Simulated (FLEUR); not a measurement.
Worked example: self-consistent single point of KCl (I4mm, 2 atoms in the cell) in FLEUR.

Level of theory: FLEUR with PBE, all-electron FLAPW (FLEUR), scalar-relativistic valence.

```
KCl
1.0
    0.00000     3.13557     3.13557
    3.13557     0.00000     3.13557
    3.13557     3.13557     0.00000
K Cl
1 1
Direct
  0.00797   0.00797   0.99203
  0.50000   0.50000   0.50000
```

Reference input (self-consistent single point, DFT, PBE, all-electron FLAPW (FLEUR), scalar-relativistic valence): Kmax = 3.8 1/bohr; GmaxXC = 15.2 1/bohr; xcFunctional = pbe; jspins = 1; l_soc = F; mode = hist; fermiSmearingEnergy = 0.00073499 Htr; mesh (inpgen div1-3) = 3 3 3; inpgen gamma flag = false; Gmax = 15.2 1/bohr; numbands = 0; maxIterBroyd = 99. This run's input differs from it in these lines:

```diff
@@ -14,3 +14,3 @@
 &comp jspins=1 /
-&kpt div1=3 div2=3 div3=3 /
+&kpt div1=9 div2=9 div3=9 /
 &end /
```

Output (repeated stretches shortened):

```
 Iteration:     1   Distance:       4.50358462 me/bohr^3
 Iteration:     2   Distance:       3.98362498 me/bohr^3
 Iteration:     3   Distance:       1.58716630 me/bohr^3
 Iteration:     4   Distance:       0.99398366 me/bohr^3
 Iteration:     5   Distance:       0.35745642 me/bohr^3
   [... 6 lines left out ...]
 Iteration:    12   Distance:       0.00031947 me/bohr^3
 Iteration:    13   Distance:       0.00004207 me/bohr^3
 Iteration:    14   Distance:       0.00004061 me/bohr^3
 Iteration:    15   Distance:       0.00000456 me/bohr^3
 Reset of history
 Run finished successfully
 Stop message:
   Structural relaxation: new displacements generated

[file out, last iteration]
             iter=     16
[...]
          total density-effective poten   -1.6790187344E+03
          total charge density-energy d   -6.1703638755E+01
 Updated energy parameters for spin:           1
[...]
 fermi energy and band-weighting factors:

[...]
FERMIE:
          first approx. to ef    (T=0)  :  -0.009789 htr   (energy of the highest occ. eigenvalue)
          number of occ. states  (T=0)  :        600
          first approx. to seigv (T=0)  :  -5.486070 htr
          sum of weights of occ. states :   8.000000
          sum of semicore charge        :   0.000000 e
FERHIS:  Fermi-Energy by histogram:
          bandgap                     :   0.193236 htr
   [... lines left out ...]
          charge neutrality (T=0)     :   0.000000    (zero if the highest occ. eigenvalue is "entirely" occupied)
 Direct bandgap for spin            1 :   0.19323553877752397       Htr
 ---->    free energy=                     -1063.7725063599 htr
   [... lines left out ...]
      extrapolation for T->0
 ---->    total electron energy=           -1063.7725063599 htr
 ***** TOTAL FORCES ON ATOMS *****
 TOTAL FORCE FOR ATOM TYPE=  1  X=  0.000   Y=  0.000   Z=  0.094
                       FX_TOT= 0.000000 FY_TOT= 0.000000 FZ_TOT=-0.001412
 TOTAL FORCE FOR ATOM TYPE=  2  X=  5.925   Y=  5.925   Z=  5.925
                       FX_TOT= 0.000000 FY_TOT= 0.000000 FZ_TOT= 0.001389
```

The run converged in 15 iterations. FLEUR gives forces in its relaxation mode, with a further iteration, so its stop message speaks of a relaxation. Against the reference run the free energy falls by 1.5 meV/atom, the largest force hardly changes (0.072 to 0.073 eV/Å) and the gap on the mesh moves little (5.256 to 5.258 eV).

The starting cell has typed, rounded lattice constants, without a prior relaxation at this level. Its lattice was rescaled by up to half a per cent. One atom was moved a little off its site on purpose. Values depend on the basis (sphere radii, cutoffs, local orbitals), which need not be converged.

Cost on one core of a shared machine: roughly 4 min.
